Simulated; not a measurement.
# Pressure series in hypothetical zinc blende TlBr

The parent structure is TlBr in the zinc blende structure (space group F-43m, No. 216; a = 7.311 Å; a hypothetical phase, not in the database extracts checked).

Cell and atoms are relaxed at each pressure.

Method: PBEsol, PAW, 420 eV (scalar-relativistic without spin-orbit coupling).

| P (GPa) | V (Å³/atom) |
|---|---|
| -2.00 | 70.953 |
| -1.00 | 53.679 |
| 1.79 | 44.015 |
| 4.19 | 40.141 |
| 8.98 | 35.560 |
| 17.99 | 30.865 |
| 29.99 | 27.317 |

A third-order Birch–Murnaghan fit to these points gives V₀ = 49.17 Å³/atom, B₀ = 13 GPa and B₀′ = 4.5. At pressure 30 GPa the volume is 55.6 % of V₀.

Load acts through the strain it causes; cell and atoms are relaxed under it. Whether these cells are dynamically stable was not tested. Competing high-pressure phases were not computed.
